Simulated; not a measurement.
# GaP under load (space group R3m): band-edge transport data

Consider the following.

```xyz
2
Lattice="-0.0268 2.6992 2.6992 2.6992 -0.0268 2.6992 2.6992 2.6992 -0.0268" Properties=species:S:1:pos:R:3 pbc="T T T"
Ga    -0.0040    -0.0040    -0.0040
P      1.3469     1.3469     1.3469
```

Calculation: PBEsol with spin-orbit coupling, rigid bands (plane waves, PAW). Condition of this run: uniaxial stress along [111] of 2 GPa (compression positive) (the target of the relaxation). Cell: cell and atoms relaxed with PBEsol, then loaded as said.

```
Property                                                                                                                                                       Result
---------------------------------------------------------------------------------------------------------------------------------------  ----------------------------
band gap                                                                                                                                                      1.34 eV
electron conductivity mass (300 K, dilute)                                                                                                                    0.35 mₑ
hole conductivity mass (300 K, dilute)                                                                                                                        0.35 mₑ
effective density of states N_c (300 K)                                                                                                                   4.6e19 cm⁻³
effective density of states N_v (300 K)                                                                                                                   9.0e18 cm⁻³
density-of-states mass, electrons                                                                                                                             1.49 mₑ
density-of-states mass, holes                                                                                                                                 0.50 mₑ
Seebeck coefficient, n-type 1e19 cm⁻³, 300 K                                                                                                                -345 μV/K
best n-type power factor at 300 K for τ = 10 fs (x, y or z; densities from 1e16 to 1e21 cm⁻³ tried, whether or not they can be reached)    20 μW/(cm·K²) at 1e20 cm⁻³
Seebeck coefficient, p-type 1e19 cm⁻³, 300 K                                                                                                                 257 μV/K
best p-type power factor at 300 K for τ = 10 fs (x, y or z; densities from 1e16 to 1e21 cm⁻³ tried, whether or not they can be reached)  14.0 μW/(cm·K²) at 3e20 cm⁻³
```

The power factors are along the cubic axes x, y and z, which are equivalent here but are not the principal axes under a [111] load: transport along [111] and across it differs. The conductivity masses come from the conductivity averaged over directions.

Rigid bands; masses and Seebeck coefficients take one relaxation time τ for all states and one kind of carrier; polarons and phonon drag are left out.
